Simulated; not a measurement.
Starting structure for H2 on monolayer 1H MoS2, one in a 3x3 cell, started at the site 'over Mo at depth 1.6 Å'.

Host crystal: monolayer 1H MoS2, with a band gap (PBE, scalar-relativistic without spin-orbit coupling).

```
CELL_PARAMETERS angstrom
      9.55396     0.00000     0.00000
     -4.77698     8.27397     0.00000
      0.00000     0.00000    22.50000
ATOMIC_POSITIONS crystal
  Mo 0.11111 0.22222 0.50000
  Mo 0.11111 0.55556 0.50000
  Mo 0.11111 0.88889 0.50000
  Mo 0.44444 0.22222 0.50000
  Mo 0.44444 0.55556 0.50000
  Mo 0.44444 0.88889 0.50000
  Mo 0.77778 0.22222 0.50000
  Mo 0.77778 0.55556 0.50000
  Mo 0.77778 0.88889 0.50000
  S  0.22222 0.11111 0.56945
  S  0.22222 0.44444 0.56945
  S  0.22222 0.77778 0.56945
  S  0.55556 0.11111 0.56945
  S  0.55556 0.44444 0.56945
  S  0.55556 0.77778 0.56945
  S  0.88889 0.11111 0.56945
  S  0.88889 0.44444 0.56945
  S  0.88889 0.77778 0.56945
  S  0.22222 0.11111 0.43055
  S  0.22222 0.44444 0.43055
  S  0.22222 0.77778 0.43055
  S  0.55556 0.11111 0.43055
  S  0.55556 0.44444 0.43055
  S  0.55556 0.77778 0.43055
  S  0.88889 0.11111 0.43055
  S  0.88889 0.44444 0.43055
  S  0.88889 0.77778 0.43055
  H  0.07134 0.22222 0.63345
  H  0.15088 0.22222 0.63345
```

These are PBE with D3(BJ) dispersion (plane waves to 420 eV, PAW) values and carry that method's errors.

Model: 29-atom slab, 2x2x1 mesh, Fermi-Dirac 0.01 eV, dipole correction, 1 atoms held, the rest relaxed; no symmetry held; no spin, no spin-orbit, no U. Held atoms (counted from 1): 5.

Q: Which atoms move most when this structure relaxes, how far, and what energy is gained?

A: the energy falls by 0.75 eV. At the end no host atom lies within bonding distance. In D3-corrected PBE it is, or lies within 0.03 eV of, the lowest of the starts that converged. Moves over a fifth of the largest (Å, atoms counted from 1):

| atom | Δx | Δy | Δz |
|---|---|---|---|
| H28 | 0.01 | -0.06 | 1.47 |
| H29 | 0.00 | -0.07 | 1.47 |

Path of the relaxation:

```json
[
 {"step": "1", "E − E_final (eV)": "0.754", "largest force component (eV/Å)": "0.887"},
 {"step": "2", "E − E_final (eV)": "0.429", "largest force component (eV/Å)": "0.539"},
 {"step": "4", "E − E_final (eV)": "0.137", "largest force component (eV/Å)": "0.213"},
 {"step": "5", "E − E_final (eV)": "0.069", "largest force component (eV/Å)": "0.126"},
 {"step": "7", "E − E_final (eV)": "0.009", "largest force component (eV/Å)": "0.032"},
 {"step": "8", "E − E_final (eV)": "0.001", "largest force component (eV/Å)": "0.070"},
 {"step": "10", "E − E_final (eV)": "0.000", "largest force component (eV/Å)": "0.008"},
 {"step": "11", "E − E_final (eV)": "0.000", "largest force component (eV/Å)": "0.008"}
]
```
